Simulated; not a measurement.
The reference is Lu in the hcp (Mg type) structure (space group P6_3/mmc, No. 194; a = 3.506 Å, c = 5.482 Å; relaxed with 0.1 eV smearing). Axes: x lies along a and z along c of the hexagonal cell.

Level of theory: PBE, PAW, 420 eV (scalar-relativistic without spin-orbit coupling).

Perturbation: uniaxial strain ε_zz = −2.00 %, all other strain components held at zero; the atoms relax in the strained cell.

Predict the stress tensor and what it implies for the stiffness.

Stress of the strained cell less that of the base (GPa, compression positive):
```
    0.4     0.0     0.0
    0.0     0.4     0.0
    0.0     0.0     1.9
```

Then −Δσ_ii/ε with ε = -0.0200 gives secant stiffness values (nonlinear terms included at this strain): C33 ≈ 97 GPa, C13 ≈ 22 GPa and C23 ≈ 22 GPa.

Whether these cells are dynamically stable was not tested.
